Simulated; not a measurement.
H on the 1x1 (0001) surface of corundum (cut with top plane Al), one in a 1x1 cell, started at the site 'bridge O-O (span 2.6 Å)'

Host crystal: corundum, with a band gap (PBE, scalar-relativistic without spin-orbit coupling).

Level of theory: PBE (plane waves to 420 eV, PAW).

Set-up: 21 atoms, 6.7 Å thick at the start under the adsorbate (thin: gaps and levels are the slab's own); mesh 6x6x1; 0.01 eV smearing; dipole correction on; 9 atoms held, the rest relaxed; no symmetry held; spin-polarised, ending with about 1.0 μB a cell, a value that depends on the mesh; orders that need a larger cell were not tried, no spin-orbit, no U, no dispersion correction. Its gap by band count is narrow, 0.05 eV on this mesh, and the smearing reaches across it. At the end it is bonded to Al. In PBE this state lies 0.63 eV over the lowest of the starts that converged ('top O').

The adsorption energy against ½ H2(g) comes out as 1.93 eV and the change of the step from the bottom to the top vacuum level, against the clean slab is 0.80 eV. The energy released by relaxation comes out as 1.54 eV and the height of the binding atom over the mean of the host atoms within 0.3 Å of the top one is 3.172 bohr. The nearest host atoms of the binding atom is Al at 1.68 Å, O at 2.79 Å, O at 2.80 Å and the largest move of a host atom is 0.42 Å. The caution comes out as the clean host was not checked against rearrangement in a larger or rattled cell and the note comes out as in the relaxation the adsorbate left its starting site by 2.1 Å. The cost is very roughly 50 core-minutes.

A negative adsorption energy means that the adsorbate is more stable on the surface than in its reference.
